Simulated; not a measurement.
System: O vacancy in cubic BaSnO3 (charge state +2). Calculation: PBE, PAW (plane waves to 420 eV).

Settings: 60 host sites, the relaxed PBE lattice, one k-point at (0.250, 0.250, 0.250), smearing 0.05 eV, spin-restricted, no image-charge correction. Energies are static. Spin-orbit coupling is left out. PBE gaps are too small, and in this host the defect's levels may merge with the bands. The host phase is not the lowest at 0 K, so the defect can set off distortions of the whole cell. The charge state is imposed; whether it is stable for some Fermi level was not computed. Forms of the defect that were not tried may lie lower.

Barriers: single points on a 2×2×2 k-point mesh shifted by half a step at the bands' geometries.

The step: a nearby O atom hops onto the vacant site. Atoms about the jump, Cartesian Å from the middle of the jump, before and after:

```
atom     x0     y0     z0     x1     y1     z1
----  -----  -----  -----  -----  -----  -----
O1     0.00   0.87  -0.93   0.00  -0.87   0.93
Sn2    0.00   1.26   1.08   0.00   1.16   1.25
Ba3    2.16  -0.93  -1.08   2.15  -0.99  -1.00
Ba4   -2.16  -0.94  -1.08  -2.14  -0.99  -1.01
O5    -2.04   1.04   1.08  -2.02   1.15   0.90
O6     2.04   1.01   1.08   2.03   1.15   0.94
O7     0.00  -2.75  -0.93   0.00  -3.02  -1.01
O8     0.00  -0.93  -3.25   0.00  -0.87  -2.92
Sn9    0.00  -3.13   1.08   0.00  -3.02   1.06
Sn10   0.00   1.15  -3.09   0.00   1.15  -3.26
O11    0.00   0.89   3.09  -0.03   1.17   3.22
O12    0.02   3.24   1.08   0.01   3.18   0.91
O13   -2.04  -2.91   1.09  -2.08  -3.02   1.10
O14    2.05  -2.88   1.08   2.09  -3.02   1.09
O15   -2.08   1.17  -3.06  -2.03   1.15  -2.95
O16    2.08   1.17  -3.08   2.03   1.16  -2.91
```

Problem. Where do these atoms stand at the saddle point, and how high is it?

Solution. 
```csv
atom,x,y,z
O1,0.01,-0.10,-0.18
Sn2,0.01,1.25,1.21
Ba3,2.19,-0.96,-1.06
Ba4,-2.18,-0.97,-1.06
O5,-2.10,1.24,1.14
O6,2.11,1.27,1.14
O7,0.00,-2.97,-1.00
O8,0.00,-0.92,-3.25
Sn9,0.00,-3.09,1.04
Sn10,0.01,1.14,-3.25
O11,0.00,0.86,3.17
O12,-0.01,3.23,1.01
O13,-2.03,-2.86,1.08
O14,2.04,-2.88,1.07
O15,-2.03,1.15,-2.97
O16,2.05,1.15,-2.98
```
It lies 0.66 eV above the start and 0.68 eV above the end. The saddle point's order was not checked, and it lies on a symmetry element of the cell, where a band can be held.
